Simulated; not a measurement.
This input is the reference run, Cu$_{3}$N (space group Pm-3m, No. 221), computed with PBEsol (PAW; 420 eV plane waves; spin-orbit coupling left out):

Input:
```yaml
crystal:
  lattice:
    - [3.7649121196, 0, 0]
    - [0, 3.7649121196, 0]
    - [0, 0, 3.7649121196]
  atoms:
    - { symbol: Cu, position: [0.5, 0, 0] }
    - { symbol: Cu, position: [0, 0.5, 0] }
    - { symbol: Cu, position: [0, 0, 0.5] }
    - { symbol: N, position: [0, 0, 0] }
basis: { ecutwfc: 420, ecutrho_ratio: 4, xc_grid: 2, fft_grid_basis: typed }
kpoints: { mp_grid: { grid: [12, 12, 12] } }
hamiltonian:
  xc: pbesol
  dispersion: none
  pseudopotentials: { kind: paw }
scf: { occupations: { method: fermi_dirac, width: 0.05 }, convergence: { dr2_threshold: 0.0000000004 } }
output: { forces: true, stress: true }
checkpoint: { write: state.ck, write_every: 1000 }
```

Write the input for this change: a pure shear with ε_xy = ε_yx = 0.0200, atoms relaxed at fixed cell.


Input:
```yaml
crystal:
  lattice:
    - [3.7649121196, 0.0752982424, 0]
    - [0.0752982424, 3.7649121196, 0]
    - [0, 0, 3.7649121196]
  atoms:
    - { symbol: Cu, position: [0.5, 0, 0] }
    - { symbol: Cu, position: [0, 0.5, 0] }
    - { symbol: Cu, position: [0, 0, 0.5] }
    - { symbol: N, position: [0, 0, 0] }
basis: { ecutwfc: 420, ecutrho_ratio: 4, xc_grid: 2, fft_grid_basis: typed }
kpoints: { mp_grid: { grid: [12, 12, 12] } }
hamiltonian:
  xc: pbesol
  dispersion: none
  pseudopotentials: { kind: paw }
scf: { occupations: { method: fermi_dirac, width: 0.05 }, convergence: { dr2_threshold: 0.0000000004 } }
relax: { f_tol: 0.005, max_steps: 50 }
output: { forces: true, stress: true }
checkpoint: { write: state.ck, write_every: 1000 }
```
This is the input that was run.

The sheared cell carries an imposed strain; the reference cell is relaxed. No phonon test of stability was made. All final runs are without spin polarisation.
